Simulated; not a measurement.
## BeTe, response to strain

Consider BeTe in the zinc blende structure (space group F-43m, No. 216).

```
BeTe
1.0
    0.00000     2.83183     2.83183
    2.83183     0.00000     2.83183
    2.83183     2.83183     0.00000
Te Be
1 1
Direct
  0.75000   0.75000   0.75000
  0.00000   0.00000   0.00000
```

Cartesian axes are those of the cell as printed.

Strains are applied to the cell and any free atomic positions relax; under biaxial strain the out-of-plane vector relaxes too.

Levels (PAW): PBE (420 eV, no spin-orbit coupling); r2SCAN (500 eV, spin-orbit coupling left out); HSE06 (420 eV, without spin-orbit coupling); PBE+SOC (420 eV, spin-orbit coupling included).

Band gaps by level, all at the geometries relaxed with PBE:

| case | PBE | r2SCAN | HSE06 | PBE+SOC |
|---|---|---|---|---|
| base | 2.03 eV | 2.38 eV | 2.70 eV | 1.74 eV |
| biaxial strain −2.63 %, plane normal [001], relaxed out of plane | 1.75 eV | 2.10 eV | 2.41 eV | 1.46 eV |
| biaxial strain −0.36 %, plane normal [001], relaxed out of plane | 1.99 eV | 2.35 eV | 2.66 eV | 1.70 eV |
| biaxial strain +1.38 %, plane normal [001], relaxed out of plane | 1.89 eV | 2.23 eV | 2.55 eV | 1.63 eV |
| uniaxial strain ε_zz = +2.83 % | 1.98 eV | 2.33 eV | 2.66 eV | 1.69 eV |
| uniaxial strain ε_zz = +5.20 % | 1.95 eV | 2.30 eV | 2.62 eV | 1.66 eV |

Single points use the geometry relaxed with PBE. The hybrid gap comes from the SCF mesh plus the semilocal run's edge points and a few special points and is an upper bound. Differences between runs with and without spin-orbit coupling are approximate. With Te present, leaving out spin-orbit coupling can change the band edges. Whether these cells are dynamically stable was not tested.
